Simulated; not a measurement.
Results of r²SCAN+rVV10 (plane waves, PAW) for WO3 (P2₁/c, No. 14, 32 atoms in the cell; start mp-619461).

Numerical settings: plane-wave cutoff 560 eV, 6×6×6 k mesh, Fermi–Dirac smearing 0.01 eV, no spin polarisation, scalar-relativistic PAW data made under PBE.

Cell (relaxed at this level):

```yaml
crystal:
  lattice:
    - [7.47177, 0.00000, -0.10043]
    - [0.00000, 7.28614, 0.00000]
    - [-0.12482, 0.00000, 7.70126]
  atoms:
    - { symbol: W, position: [0.47497, 0.24965, 0.21721] }
    - { symbol: W, position: [0.52503, 0.75035, 0.78279] }
    - { symbol: W, position: [0.52503, 0.74965, 0.28279] }
    - { symbol: W, position: [0.47497, 0.25035, 0.71721] }
    - { symbol: W, position: [0.97870, 0.24211, 0.28372] }
    - { symbol: W, position: [0.02130, 0.75789, 0.71628] }
    - { symbol: W, position: [0.02130, 0.74211, 0.21628] }
    - { symbol: W, position: [0.97870, 0.25789, 0.78372] }
    - { symbol: O, position: [0.99121, 0.20598, 0.00644] }
    - { symbol: O, position: [0.00879, 0.79402, 0.99356] }
    - { symbol: O, position: [0.00879, 0.70598, 0.49356] }
    - { symbol: O, position: [0.99121, 0.29402, 0.50644] }
    - { symbol: O, position: [0.48948, 0.20810, 0.49349] }
    - { symbol: O, position: [0.51052, 0.79190, 0.50651] }
    - { symbol: O, position: [0.51052, 0.70810, 0.00651] }
    - { symbol: O, position: [0.48948, 0.29190, 0.99349] }
    - { symbol: O, position: [0.04364, 0.99926, 0.29322] }
    - { symbol: O, position: [0.95636, 0.00074, 0.70678] }
    - { symbol: O, position: [0.95636, 0.49926, 0.20678] }
    - { symbol: O, position: [0.04364, 0.50074, 0.79322] }
    - { symbol: O, position: [0.54406, 0.49741, 0.29052] }
    - { symbol: O, position: [0.45594, 0.50259, 0.70948] }
    - { symbol: O, position: [0.45594, 0.99741, 0.20948] }
    - { symbol: O, position: [0.54406, 0.00259, 0.79052] }
    - { symbol: O, position: [0.25817, 0.70649, 0.24677] }
    - { symbol: O, position: [0.74183, 0.29351, 0.75323] }
    - { symbol: O, position: [0.74183, 0.20649, 0.25323] }
    - { symbol: O, position: [0.25817, 0.79351, 0.74677] }
    - { symbol: O, position: [0.75868, 0.79611, 0.25297] }
    - { symbol: O, position: [0.24132, 0.20389, 0.74703] }
    - { symbol: O, position: [0.24132, 0.29611, 0.24703] }
    - { symbol: O, position: [0.75868, 0.70389, 0.75297] }
```

Task: Give the computed band gap.

Result: 
- band gap = 2.11 eV

Spin–orbit coupling is not included.

Computed values are for the static lattice.

A start named mp-… is a Materials Project structure, which need not be a measured phase.

The program is an electronic-structure code.
